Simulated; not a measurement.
The reference is SiC in the zinc blende structure (space group F-43m, No. 216).

```
SiC
1.0
    0.00000     2.18986     2.18986
    2.18986     0.00000     2.18986
    2.18986     2.18986     0.00000
C Si
1 1
Cartesian
  3.28479   3.28479   3.28479
  0.00000   0.00000   0.00000
```

Cartesian axes are those of the cell as printed.

Method: PBE/PAW, no SOC, earlier PAW set.

Before the change:

The band gap is 1.37 eV.

It is then changed as follows: tensor shear ε_yz = +0.66 % (engineering shear γ = 0.0132), atoms relaxed at fixed cell.

Problem. What does the calculation give for the stress, band gap and energy relative to the base after the change?

Solution. The stress (xx, yy, zz, yz, xz, xy; compression positive) comes out as (0.00, 0.04, 0.04, -3.16, 0.00, 0.00) GPa; the band gap drops by 0.07 eV to 1.30 eV; the energy increases by 1.4 meV/atom.

The cells carry an imposed strain or load. No phonon test of stability was made.
